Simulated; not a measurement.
**KNbO3: pressure 3 GPa**

The parent structure is KNbO₃ in the cubic perovskite structure (space group Pm-3m, No. 221; a = 4.0264 Å).

The change: a hydrostatic pressure of 3 GPa.

Method: DFT with PBE, PAW potentials and a 420 eV plane-wave cutoff, scalar-relativistic without spin-orbit coupling. Γ-centred 8×8×8 mesh, Fermi–Dirac width 0.05 eV.

```csv
quantity,base,changed,shift
volume per atom,13.06 Å³,12.84 Å³,-0.213 Å³
density,4.58 g/cm³,4.65 g/cm³,+0.076 g/cm³
lattice parameter a,4.026 Å,4.004 Å,-0.022 Å
shortest interatomic distance,2.013 Å,2.002 Å,-0.011 Å
enthalpy H = E + PV relative to the base's energy,–,+0.24 eV/atom,–
band gap (an upper bound: an edge found on the path is not a true extremum; the changed cell),1.53 eV,1.56 eV,+0.03 eV
```

Load acts through the strain it causes; cell and atoms are relaxed under it. Whether these cells are dynamically stable was not tested. Many cubic perovskites are stable only at high temperature; tilts and polar distortions were not tested. This is not the structure that KNbO3 has at room temperature and ambient pressure.
